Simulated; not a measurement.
CdS: thickness series

Take CdS in the zinc blende structure (space group F-43m, No. 216) as the base.

```xyz
2
Lattice="0.0000 2.9389 2.9389 2.9389 0.0000 2.9389 2.9389 2.9389 0.0000" Properties=species:S:1:pos:R:3 pbc="T T T"
S      4.4084     4.4084     4.4084
Cd     0.0000     0.0000     0.0000
```

Cartesian axes are those of the cell as printed.

Free-standing slabs (2 atom(s) a layer) normal to [110] with 15 Å of vacuum; in-plane cell held at bulk.

Method: Kohn–Sham DFT with the r2SCAN functional, run with PAW and 500 eV plane waves, scalar-relativistic without spin-orbit coupling.

Notes on the quantities. excess energy per area of both faces: slab less bulk energy over the cell's area: twice a surface energy; layer's space group: with vacuum.

| change | gap character | thickness between the outermost nuclei | band gap | excess energy per area of both faces | layer's space group |
|---|---|---|---|---|---|
| base | – | – | 1.54 eV | – | – |
| 1 layer | indirect, U → Γ | – | 2.41 eV | – | Pmm2 (No. 25) |
| 2 layers | direct at Γ | 2.42 Å | 2.47 eV | 0.79 J/m² | Pmn2_1 (No. 31) |
| 3 layers | direct at Γ | 4.40 Å | ___ | ___ | Pmm2 (No. 25) |
| 4 layers | direct at Γ | 6.56 Å | 2.09 eV | 0.91 J/m² | Pmn2_1 (No. 31) |
| 5 layers | direct at Γ | 8.59 Å | 1.99 eV | 0.94 J/m² | Pmm2 (No. 25) |
| 6 layers | direct at Γ | 10.69 Å | 1.92 eV | 0.93 J/m² | Pmn2_1 (No. 31) |
| 7 layers | direct at Γ | 12.76 Å | 1.86 eV | 0.93 J/m² | Pmm2 (No. 25) |

**Question.** Complete the table.

**Answer.** 
- 3 layers, band gap: 2.16 eV
- 3 layers, excess energy per area of both faces: 0.99 J/m²

Slab and bulk use different k-meshes, which limits the precision of the excess energy. No phonon test of stability was made. k-point labels follow each cell's own Brillouin zone.
